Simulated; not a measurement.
Consider TaN in the rock salt structure (space group Fm-3m, No. 225; a = 4.417 Å). Axes: x, y, z lie along the cube axes.

The values are results of Kohn–Sham DFT with the PBE functional, run with PAW and 420 eV plane waves, spin-orbit coupling left out, not measurements.

Before the change:

The shortest interatomic distance is 2.209 Å and the band gap is zero.

The change: uniaxial stress, 8 GPa tension along x; all other stress components relax to zero.

### Question
What happens to the energy relative to the base?

### Answer
The energy grows by 3.6 meV/atom.

### Question
How does this affect the shortest interatomic distance?

### Answer
The shortest interatomic distance drops by 0.005 Å, from 2.209 Å to 2.204 Å.

### Question
How does this affect the band gap?

### Answer
The band gap is still zero.

Without a gap, meshes like the base's 18×18×18 leave anisotropic stresses uncertain by several tenths of a GPa, and small strain energies with them. Load acts through the strain it causes; cell and atoms are relaxed under it. Stability under load was not tested beyond the relaxation. All final runs are without spin polarisation. This is not the structure that TaN has at room temperature and ambient pressure.
